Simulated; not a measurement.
Consider interstitial Na in zinc-blende AlP, charge state +1. Computed with PBE, PAW (plane waves to 420 eV).

Cell of 64 host sites held at the relaxed PBE lattice; a 2×2×2 k-point mesh shifted by half a step; Fermi-Dirac width 0.01 eV, spin-restricted; finite-size errors left in. Static, classical nuclei. The charge state is imposed; whether it is stable for some Fermi level was not computed. Sites that were not tried may lie lower. The start lies 0.047 eV above the lowest site run (PBE).

Barriers: single points on a 3×3×3 k-point mesh shifted by half a step at the bands' geometries.

The step: Na moves alone to another site. Atoms about the jump, Cartesian Å from the middle of the jump, before and after:

```
atom     x0     y0     z0     x1     y1     z1
----  -----  -----  -----  -----  -----  -----
Na1    0.69   0.69   0.69  -0.69  -0.69  -0.69
P2    -0.74   2.12  -0.74  -0.69   2.07  -0.69
P3    -0.75  -0.74   2.12  -0.69  -0.69   2.07
P4     2.12  -0.74  -0.74   2.07  -0.69  -0.69
Al5   -2.17   0.69   0.69  -2.19   0.81   0.81
Al6    0.69   0.69  -2.17   0.81   0.81  -2.19
Al7    0.69  -2.17   0.69   0.81  -2.19   0.81
P8     2.12   2.12   2.12   2.06   2.07   2.07
Al9   -2.07  -2.07  -2.07  -2.19  -2.19  -2.18
Al10   0.69   3.54   0.69   0.69   3.45   0.70
Al11   0.69   0.69   3.55   0.69   0.70   3.45
Al12   3.54   0.69   0.69   3.45   0.70   0.70
P13   -3.46  -0.70  -0.70  -3.45  -0.69  -0.69
P14   -0.70  -0.70  -3.46  -0.69  -0.69  -3.45
P15   -0.71  -3.46  -0.70  -0.69  -3.45  -0.69
```

Q: Predict the transition state.

A: 
```
atom      x      y      z
----  -----  -----  -----
Na1    0.02   0.02   0.01
P2    -0.76   2.19  -0.77
P3    -0.76  -0.76   2.18
P4     2.19  -0.76  -0.77
Al5   -2.28   0.80   0.80
Al6    0.81   0.80  -2.28
Al7    0.80  -2.28   0.80
P8     2.02   2.02   2.01
Al9   -2.03  -2.03  -2.04
Al10   0.67   3.47   0.66
Al11   0.67   0.67   3.46
Al12   3.46   0.67   0.66
P13   -3.44  -0.66  -0.67
P14   -0.66  -0.66  -3.45
P15   -0.66  -3.44  -0.67
```
It lies 0.99 eV above the start and 1.04 eV above the end. The saddle point's order was not checked, and it lies on a symmetry element of the cell, where a band can be held.
